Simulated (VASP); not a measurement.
# MgO: energy against strain

MgO (rock salt, Fm-3m, 9.227 Å³/atom and stress up to 0.22 GPa in the relaxed cell, cube axes along x, y and z) under an equal strain ε along x and y, with z held. r2SCAN in VASP (plane waves, PAW), 600 eV, 12×12×12 Γ-centred mesh, Gaussian smearing 0.05 eV; ions are relaxed, or left where forces stay under 0.02 eV/Å, within the symmetry of each cell.

Here s stands for strain and y for E less E0.

| strain (%) | E less E0 (meV/atom) |
|---|---|
| -3.00 | ? |
| -1.50 | 6.05 |
| -1.00 | 2.71 |
| -0.50 | 0.73 |
| 0.00 | 0.00 |
| 0.50 | 0.48 |
| 1.00 | 2.10 |
| 1.50 | 4.80 |

**Question.** Fit y against s with a parabola, and predict the withheld value at s = -3.00.

**Answer.** Least squares gives y = 0.000 - 0.3729·s + 2.4105·s². Residuals (row less fit): 0.067, -0.073, -0.059, 0.000, 0.064, 0.062, -0.064; standard error 0.080 (degrees of freedom: 4). Twice the quadratic coefficient over the volume, 2 × 2.4105 meV × 10⁴ × 0.1602 / 9.227 Å³, is the elastic constants 2(C11 + C12) = 837 ± 12 GPa (± standard error of the fit, which holds the terms cut off). At the withheld row, y = 0.000 - 0.3729 × (-3.0) + 2.4105 × (-3.0)² = 22.813 meV/atom. The calculation gives 24.85 meV/atom, 2.037 meV/atom above the prediction (8.2 % of the range of y in the table). The row lies outside the fitted rows, so this is an extrapolation. From the scatter of the fitted rows alone, a prediction at this place has a standard error of 0.305 meV/atom, so the miss is 6.7 times that.

A polynomial of degree 3 through the 12 other runs of the series gives 24.75 there, so most of the miss is curvature that the fit leaves out. Rows are the converged runs of the series near zero and its far end; series whose fitted rows scatter by over a few per cent of the range, as at a crossing or softening among them, aren't shown in this form, nor equations of state whose B0' disagrees with the runs' pressures. Most that stay on the fit to the last digits aren't either.
